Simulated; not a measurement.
System: TeO2 (Pbca, No. 61). Method: r²SCAN (PAW).

Run with plane-wave cutoff 560 eV, 6×6×4 k mesh (along the axes of the cell as run), Fermi–Dirac smearing 0.01 eV, scalar-relativistic PAW data made under PBE.

Shape and atoms are relaxed at each volume.

Pressure at four volumes; x = ln(V/15.927 Å³). One pressure is withheld.

| V (Å³/atom) | x | P (GPa) |
|---|---|---|
| 15.290 | -0.0408 | 1.264 |
| 15.927 | 0.0000 | 0.004 |
| 16.245 | 0.0198 | -0.448 |
| 16.564 | 0.0392 | ? |

Pass a parabola P(x) through the three rows shown, estimate the bulk modulus and its pressure derivative near zero pressure, and predict the withheld pressure.

Slopes between the rows: (0.004 − (1.264))/(0.0000 − (-0.0408)) = -30.88 and (-0.448 − (0.004))/(0.0198 − (0.0000)) = -22.83 GPa. Their difference over the span 0.0606 is c = 8.05/0.0606 = 132.8 GPa, so P(x) = 1.264 + (-30.88)(x − (-0.0408)) + 132.8 (x − (-0.0408))(x − (0.0000)). At the middle row B = −dP/dx = −[-30.88 + 132.8 × 0.0408] = 25.5 GPa, and B′ = dB/dP = 2c/B = 10.4. At x = 0.0392 the parabola gives -0.790 GPa; the run gives -0.796 GPa. The Birch–Murnaghan fit to the energies at all volumes has B0 = 25.1 GPa and B′ = 10.5.

Note: the bulk modulus comes from volumes at which shape and atoms were relaxed.

Spin–orbit coupling is not included.
